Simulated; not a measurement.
Take MgS in the rock salt structure (space group Fm-3m, No. 225; a = 5.203 Å) as the base. Axes: x, y, z lie along the cube axes.

Structures relaxed with r2SCAN, no spin-orbit coupling.

Base:

Simulated powder pattern, Cu Kα1, λ = 1.54056 Å (kinematic, ideal powder, no thermal factors, no anomalous dispersion; the 14 strongest lines at most, above 2 %, up to 2θ = 90°):

| 2θ (°) | I/Imax (%) | hkl |
|---|---|---|
| 29.72 | 3.7 | (111) |
| 34.45 | 100 | (200) |
| 49.51 | 66 | (220) |
| 61.71 | 22 | (222) |
| 72.62 | 9.8 | (400) |
| 82.92 | 27 | (420) |

After one change:

Simulated powder pattern, Cu Kα1, λ = 1.54056 Å (kinematic, ideal powder, no thermal factors, no anomalous dispersion; the 14 strongest lines at most, above 2 %, up to 2θ = 90°):

```
2θ (°)  I/Imax (%)
------  ----------
30.37          2.6
34.91          100
49.53           34
50.87           31
60.86          5.9
63.18           16
73.73          9.7
83.22           14
85.28           13
```

### Question
Which of these changes matches the shifts?
A) biaxial strain −1.25 %, plane normal [111], relaxed out of plane
B) biaxial strain −2.08 %, plane normal [111], relaxed out of plane
C) biaxial strain −0.83 %, plane normal [111], relaxed out of plane
D) biaxial strain −2.50 %, plane normal [111], relaxed out of plane

### Answer
D, biaxial strain −2.50 %, plane normal [111], relaxed out of plane. Its volume per atom is 16.95 Å³ against 17.61 Å³, and its space group is R-3m (No. 166).

Whether these cells are dynamically stable was not tested.
